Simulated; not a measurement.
A structure of (Cd,Hg)S alloy cell CdHg3S4 (zinc blende start) off equilibrium:

```
CELL_PARAMETERS angstrom
      0.00000     5.99103     5.99103
      5.99121    -0.00019     5.99121
      5.99121     5.99121    -0.00019
ATOMIC_POSITIONS crystal
  Hg 0.00046 0.99999 0.99999
  Cd 0.00011 0.99989 0.49989
  Cd 0.00011 0.49989 0.99989
  Hg 0.00046 0.49999 0.49999
  Hg 0.49955 0.99999 0.99999
  Hg 0.49979 0.00021 0.50021
  Hg 0.49979 0.50021 0.00021
  Hg 0.49955 0.49999 0.49999
  S  0.12412 0.12588 0.12588
  S  0.12438 0.12454 0.62454
  S  0.12438 0.62454 0.12454
  S  0.12412 0.62588 0.62588
  S  0.62504 0.12496 0.12496
  S  0.62654 0.12454 0.62454
  S  0.62654 0.62454 0.12454
  S  0.62504 0.62496 0.62496
```

Computed with PBE (plane waves to 420 eV, PAW). No spin–orbit coupling. Its k-point mesh 4×4×4, Fermi–Dirac width 0.01 eV.

Question: What forces act on the atoms (eV/Å, in the order given), and what is the pressure?

Answer: 
```json
[
 {"atom": "Hg1", "Fx": "0.000", "Fy": "0.002", "Fz": "0.002"},
 {"atom": "Cd2", "Fx": "-0.025", "Fy": "0.000", "Fz": "0.000"},
 {"atom": "Cd3", "Fx": "-0.025", "Fy": "0.000", "Fz": "0.000"},
 {"atom": "Hg4", "Fx": "0.000", "Fy": "0.002", "Fz": "0.002"},
 {"atom": "Hg5", "Fx": "0.000", "Fy": "-0.002", "Fz": "-0.002"},
 {"atom": "Hg6", "Fx": "0.002", "Fy": "0.000", "Fz": "0.000"},
 {"atom": "Hg7", "Fx": "0.002", "Fy": "0.000", "Fz": "0.000"},
 {"atom": "Hg8", "Fx": "0.000", "Fy": "-0.002", "Fz": "-0.002"},
 {"atom": "S9", "Fx": "0.083", "Fy": "0.000", "Fz": "0.000"},
 {"atom": "S10", "Fx": "-0.035", "Fy": "-0.024", "Fz": "-0.024"},
 {"atom": "S11", "Fx": "-0.035", "Fy": "-0.024", "Fz": "-0.024"},
 {"atom": "S12", "Fx": "0.083", "Fy": "0.000", "Fz": "0.000"},
 {"atom": "S13", "Fx": "0.010", "Fy": "0.000", "Fz": "0.000"},
 {"atom": "S14", "Fx": "-0.035", "Fy": "0.024", "Fz": "0.024"},
 {"atom": "S15", "Fx": "-0.035", "Fy": "0.024", "Fz": "0.024"},
 {"atom": "S16", "Fx": "0.010", "Fy": "0.000", "Fz": "0.000"}
]
```

Pressure: -0.39 GPa.
